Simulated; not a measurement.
Cl on the 1x1 (100) surface of cubic SrTiO3 (a phase of room or higher temperature, not the 0 K ground state) (cut with top plane 2 O + Ti), one in a 1x1 cell, energies for each (15.5 Å²). Energies are against ½ Cl2(g), without zero-point or thermal terms; each row is named by its start. No converged result for: 1 more start.

Host crystal: cubic SrTiO3, with a band gap (PBE, scalar-relativistic without spin-orbit coupling).

The numbers are results of PBE (plane waves to 420 eV, PAW), not measurements.

Slab: 14 atoms, 7.8 Å thick at the start under the adsorbate (thin: gaps and levels are the slab's own); k 6x6x1, smearing 0.01 eV, dipole-corrected; 5 atoms held, the rest relaxed; each run with such symmetry as its start has; spin-polarised, no spin-orbit, no U, no dispersion correction.

A negative adsorption energy means that the adsorbate is more stable on the surface than in its reference. Starts that drift may end in the same place. Heights count from the host atoms within 0.3 Å of the top one. Moments of ungapped slabs depend on the mesh.

| starting site | E_ads (eV) | height (Å) | nearest host atom (Å) | bonded to | change of the vacuum step (eV) | lateral drift (Å) | moment (μB) |
|---|---|---|---|---|---|---|---|
| top O | 0.54 | (withheld) | O 2.31 | 2 Ti | 1.32 | 0.0 | 1.0 |
| top Ti | 0.14 | 2.21 | Ti 2.21 | Ti | 2.51 | 0.0 | 0.8 |
| hollow O-O-Ti | 0.12 | 2.22 | Ti 2.22 | Ti | 2.58 | 1.4 | 0.8 |

Task: Some entries are withheld; supply them.

Result: 
- top O, height (Å): 1.98
